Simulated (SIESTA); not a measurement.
Short convergence ladders for a (001) slab of Sc (cut from a parent of space group no. 194; 4 atoms in the cell)

```xyz
4
Lattice="3.3199 0.0000 0.0000 -1.6600 2.8751 0.0000 0.0000 0.0000 21.9287" Properties=species:S:1:pos:R:3 pbc="T T T"
Sc     1.6600     0.9584     9.6429
Sc     0.0000     1.9168     7.0000
Sc     1.6600     0.9584    14.9287
Sc     0.0000     1.9168    12.2858
```

Base method: SIESTA 5.4.2 with GGA PBE, numerical atomic orbitals DZP, PseudoDojo PBE standard norm-conserving potentials (rewritten from UPF to PSML).

Base settings: XC.functional = GGA; XC.authors = PBE; potentials = PseudoDojo PBE standard; PAO.BasisSize = DZP; PAO.EnergyShift = 0.005 Ry; MeshCutoff = 400 Ry; kgrid.MonkhorstPack = 5 5 1; OccupationFunction = FD; ElectronicTemperature = 1160.45 K; MaxSCFIterations = 150.

**The vacuum**

The mesh stays at the base's, so the ladder's end is converged at best in this setting alone.

Only quantities that move along the ladder and can be compared are tabulated; forces are left out, as grid noise moves with the cell.

| vacuum between outermost atoms (Å) | free energy less the last step's (meV/atom) |
|---|---|
| 3.0 | -357.82 |
| 5.0 | -83.62 |
| 7.0 | -4.22 |
| 10.0 | 0.03 |
| 14.0 | 0.02 |
| 30.0 | 0.00 |

Smallest vacuum between outermost atoms (Å) that holds the free energy within 2 meV/atom of the last step, with all finer ones: 10.0; the step before is off by 4.2 meV/atom.

**The k-point mesh**

Only quantities that move along the ladder and can be compared are tabulated.

| kgrid.MonkhorstPack | free energy less the last step's (meV/atom) | largest difference of a force vector from the last step's (eV/Å) |
|---|---|---|
| 2 2 1 | -267.96 | 0.258 |
| 4 4 1 | 17.26 | 0.020 |
| 5 5 1 | -3.24 | 0.007 |
| 7 7 1 | -0.05 | 0.002 |
| 10 10 1 | 0.01 | 0.000 |
| 29 29 1 | 0.00 | 0.000 |

Coarsest kgrid.MonkhorstPack that holds the free energy within 2 meV/atom of the last step, with all finer ones: 7 7 1; the step before is off by 3.2 meV/atom.

Coarsest kgrid.MonkhorstPack that holds the forces within 0.005 eV/Å of the last step, with all finer ones: 7 7 1; the step before is off by 0.007 eV/Å.

**The cutoff of the real-space grid**

The mesh stays at the base's, so the ladder's end is converged at best in this setting alone.

Only quantities that move along the ladder and can be compared are tabulated.

```csv
MeshCutoff,free energy less the last step's (meV/atom),largest difference of a force vector from the last step's (eV/Å)
200 Ry (212 Ry used),2.31,0.009
240 Ry (268 Ry used),1.78,0.001
280 Ry (301 Ry used),1.58,0.001
400 Ry (419 Ry used),0.50,0.001
480 Ry (517 Ry used),0.25,0.000
800 Ry (836 Ry used),0.00,0.000
```

Coarsest MeshCutoff that holds the forces within 0.005 eV/Å of the last step, with all finer ones: 240 Ry (268 Ry used); the step before is off by 0.009 eV/Å.

Coarsest MeshCutoff that holds the free energy within 2 meV/atom of the last step, with all finer ones: 240 Ry (268 Ry used); the step before is off by 2.3 meV/atom.

On the base run: the starting cell has typed, rounded lattice constants, without a prior relaxation at this level. The slab is cut from that crystal, and its faces are unrelaxed. Its lattice was rescaled by up to half a per cent. Values carry the incompleteness of an atom-centred basis. Without a gap this mesh is coarse (it stands for a supercell whose shortest in-plane vector is 17 Å).
